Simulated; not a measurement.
Consider this model of amorphous alumina (Al24O36).

```xyz
60
Lattice="8.6812 0.0000 0.0000 0.0000 8.6812 0.0000 0.0000 0.0000 8.6812" Properties=species:S:1:pos:R:3 pbc="T T T"
Al     8.0854     7.5901     3.1911
Al     2.3102     5.2235     2.1896
Al     5.1220     4.3934     0.7097
Al     2.1730     7.5259     3.5150
Al     0.8850     1.8293     2.5698
Al     2.1209     7.2867     8.6722
Al     7.2423     2.7856     4.2407
Al     6.7659     1.0608     6.7164
Al     4.6761     6.6208     7.8295
Al     8.4727     4.9589     4.6206
Al     5.2523     7.3883     2.4919
Al     2.2098     2.9747     4.7281
Al     6.9810     4.2667     7.3086
Al     6.2215     1.6243     2.0311
Al     2.4485     4.1254     7.6602
Al     0.5890     1.9577     8.1509
Al     6.4822     7.0147     5.7897
Al     3.1382     2.4944     1.1687
Al     7.9004     4.9043     1.8446
Al     3.3283     1.0032     7.0176
Al     4.5171     0.8383     4.5610
Al     7.5066     7.8856     0.2226
Al     3.1517     5.9881     5.5298
Al     0.7325     8.1755     6.3395
O      1.5248     1.5772     0.9420
O      3.9232     8.3472     3.3226
O      3.0624     5.7969     3.7049
O      2.6310     4.2911     5.8199
O      6.9500     2.7712     6.1546
O      3.1363     1.6138     5.2847
O      7.0053     4.1957     0.5042
O      3.5361     8.2583     8.1598
O      7.5456     5.4877     6.0688
O      7.1247     4.4700     3.4999
O      6.2536     8.6191     1.5603
O      2.1401     7.5262     5.4387
O      0.8156     4.3499     2.1382
O      5.7864     1.7811     3.8090
O      7.7398     8.4954     5.7661
O      0.4771     7.4923     8.0169
O      0.4111     3.2139     4.6524
O      6.3571     7.3386     7.6817
O      2.0948     6.9406     1.7000
O      5.1157     0.6480     6.2631
O      4.9738     6.1656     1.2227
O      4.9716     2.6409     1.3529
O      7.6449     1.0847     8.2983
O      7.8325     2.1115     2.5590
O      1.4064     1.0069     6.9094
O      2.5199     2.5554     2.9948
O      5.2237     4.7531     7.6421
O      3.2968     2.5059     7.9777
O      0.7813     0.1295     3.2478
O      4.7412     6.6084     5.9337
O      6.4370     7.3062     3.8993
O      0.4564     6.4206     3.9896
O      2.8134     5.9342     7.6621
O      0.6867     3.6723     7.7867
O      3.1780     4.3016     0.9317
O      7.8773     6.7213     1.6050
```

These are PBE, scalar-relativistic without spin-orbit coupling (plane waves to 420 eV, PAW) values and carry that method's errors.

The cell was made by melting and quenching with the CHGNet potential and then relaxed with DFT. O atoms were pushed apart under 1.9 Å during the dynamics, to hinder bonds among them. The hot cell started wider than the set density and was brought back towards it in steps. It is the lowest in DFT energy of 2 quenches. It is a model cell: composition and starting density were chosen by hand, and all elements were melted together. No dispersion term was used. A short ab initio anneal came between quench and relaxation. Its density started from a set value of 2.97 and ended at 3.11 g/cm³. The quench (nominally 280 K/ps over its main leg) was far faster than any real one, so the model tends to hold more defects than a real film. A cell of this size samples the disorder only roughly. The volume was free in the relaxation, at fixed shape. Stress components on the final sampling reach 1.7 GPa.

Cut-offs for bonds: Al-Al 2.66 Å, Al-O 2.28 Å, O-O 1.58 Å. Two cations that share two anions don't count as bonded, nor two that share one unless they lie closer than Al-Al 2.59 Å.

Q: Give the coordination numbers, mean bond lengths and angles.

A: 
```json
{
 "Mean coordination of Al by anions": "4.50 (14 with 4, 8 with 5, 2 with 6)",
 "Mean coordination of O": "3.00 (2 with 2, 32 with 3, 2 with 4)",
 "Mean Al-O bond": "1.848 Å (spread 0.086 Å, 108 counted)",
 "Bond angle at Al": "mean 107.3°, spread 22.5°",
 "Bond angle at O": "mean 115.9°, spread 18.0°"
}
```

Q: Which atoms depart from the most common coordination of their element?

A: Al3 has 5 (O51 1.79 Å, O45 1.85 Å, O46 1.87 Å, O31 1.90 Å, O59 1.96 Å); Al4 has 6 (O43 1.91 Å, O53 1.91 Å, O36 1.92 Å, O26 1.94 Å, O27 1.95 Å, O56 2.10 Å); Al7 has 5 (O38 1.82 Å, O34 1.84 Å, O48 1.91 Å, O29 1.94 Å, O41 1.94 Å); Al9 has 6 (O42 1.83 Å, O54 1.90 Å, O51 1.96 Å, O57 1.99 Å, O32 2.02 Å, O45 2.14 Å); Al15 has 5 (O58 1.82 Å, O57 1.85 Å, O52 1.86 Å, O28 1.86 Å, O59 2.09 Å); Al17 has 5 (O54 1.79 Å, O33 1.88 Å, O55 1.91 Å, O42 1.92 Å, O39 1.94 Å); Al18 has 5 (O59 1.82 Å, O46 1.85 Å, O25 1.87 Å, O52 1.88 Å, O50 1.93 Å); Al20 has 5 (O52 1.78 Å, O32 1.84 Å, O30 1.85 Å, O49 1.92 Å, O44 1.97 Å); Al22 has 5 (O42 1.76 Å, O60 1.84 Å, O40 1.92 Å, O35 1.97 Å, O47 1.98 Å); Al23 has 5 (O54 1.75 Å, O28 1.80 Å, O27 1.84 Å, O36 1.84 Å, O57 2.16 Å); O37 has 2 (Al19 1.72 Å, Al2 1.73 Å); O57 has 4 (Al6 1.82 Å, Al15 1.85 Å, Al9 1.99 Å, Al23 2.16 Å); O58 has 2 (Al16 1.76 Å, Al15 1.82 Å); O59 has 4 (Al2 1.78 Å, Al18 1.82 Å, Al3 1.96 Å, Al15 2.09 Å).

Q: List the pairs of like atoms that count as bonded by the rules above.

A: There are none by these rules.
